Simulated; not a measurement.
**Nb: energy against strain**

Nb (bcc, Im-3m, 18.157 Å³/atom at rest, cube axes along x, y and z) under a strain ε along a cube axis (axis z), the other axes held. PBE in a plane-wave DFT program (PAW, default set), 420 eV, 28×28×28 Γ-centred mesh, Fermi-Dirac smearing 0.10 eV; ions are relaxed within the symmetry of each cell.

Here s stands for strain and y for E less E0.

| strain (%) | E less E0 (meV/atom) |
|---|---|
| -3.00 | ? |
| -1.50 | 2.74 |
| -1.00 | 1.12 |
| -0.50 | 0.21 |
| 0.00 | 0.00 |
| 0.50 | 0.47 |
| 1.00 | 1.62 |
| 1.50 | 3.42 |

Taking a parabola for y over the 7 complete rows: Least squares gives y = -0.001 + 0.2357·s + 1.3695·s². Residuals (row less fit): 0.013, -0.013, -0.014, 0.001, 0.011, 0.016, -0.014; standard error 0.016 (degrees of freedom: 4). Twice the quadratic coefficient over the volume, 2 × 1.3695 meV × 10⁴ × 0.1602 / 18.157 Å³, is the elastic constant C11 = 242 ± 1.3 GPa.

### Question
What does the fit predict for y at s = -3.00, and how far is the calculated value from it?

### Answer
y = -0.001 + 0.2357 × (-3.0) + 1.3695 × (-3.0)² = 11.617 meV/atom. The calculation gives 11.92 meV/atom, 0.303 meV/atom above the prediction (2.5 % of the range of y in the table). The row lies outside the fitted rows, so this is an extrapolation. From the scatter of the fitted rows alone, a prediction at this place has a standard error of 0.063 meV/atom, so the miss is 4.8 times that.

One order more, fitted to all 13 runs of the series, follows each within 0.01, so the miss is the next term of a smooth law. In a metal these values are sensitive to mesh and smearing; energies are taken to zero smearing, stresses follow the free energy. Rows are the converged runs of the series near zero and its far end; series whose fitted rows scatter by over a few per cent of the range, as at a crossing or softening among them, aren't shown in this form. Most that stay on the fit to the last digits aren't either.
